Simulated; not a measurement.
Consider a 20-atom cell of Sr(Zr,Ge)O3 started in the perovskite structure, site fractions Zr 0.500, Ge 0.500, short-range order -0.33 among the nearest mixed sites of the first mixed sublattice (0 is random, a negative value favours unlike neighbours), space group P1 at the end. Its start:

```
CELL_PARAMETERS angstrom
      3.96065     3.94485    -0.01771
     -3.97806     3.96227     0.00166
     -0.01902    -0.01566     8.37576
ATOMIC_POSITIONS crystal
  Sr 0.99543 0.99548 0.99180
  Sr 0.99581 0.00433 0.48968
  Sr 0.49368 0.49905 0.98812
  Sr 0.49089 0.50086 0.49044
  Zr 0.49850 0.99924 0.24684
  Zr 0.49867 0.99993 0.74703
  Ge 0.99582 0.49407 0.22784
  Ge 0.99958 0.50508 0.72755
  O  0.51043 0.03894 0.99972
  O  0.48477 0.96073 0.49962
  O  0.97843 0.44883 0.01229
  O  0.01553 0.55184 0.51207
  O  0.25806 0.71304 0.22643
  O  0.22014 0.75256 0.78273
  O  0.74318 0.28119 0.28227
  O  0.78232 0.24405 0.72576
  O  0.21728 0.24277 0.26942
  O  0.25631 0.28298 0.74037
  O  0.78459 0.75798 0.23943
  O  0.74346 0.71793 0.76808
```

These are PBE (plane waves to 420 eV, PAW) values and carry that method's errors. No spin–orbit coupling; PBE gaps are too small against experiment. Its k-point mesh 4×4×3, Fermi–Dirac width 0.01 eV.

**Question.** Predict the alloy's relaxed volume, its Sr–O and Zr–O bond lengths, its Sr–Zr and Sr–Ge distances, and its gap.

**Answer.** 
```
Property                                                                                         Result
---------------------------------------------------------  --------------------------------------------
volume per atom                                                                                12.97 Å³
O–Sr bonds (within 1.22 times the sum of covalent radii)   2.850 Å on average, from 2.531 to 3.183 (48)
Sr–Zr pairs (within 1.22 times the sum of covalent radii)  3.482 Å on average, from 3.438 to 3.525 (16)
Ge–Sr pairs (within 1.22 times the sum of covalent radii)  3.482 Å on average, from 3.400 to 3.614 (16)
O–Zr bonds (within 1.22 times the sum of covalent radii)   2.086 Å on average, from 2.073 to 2.101 (12)
PBE gap over the mesh and listed points off it                                                  3.24 eV
```
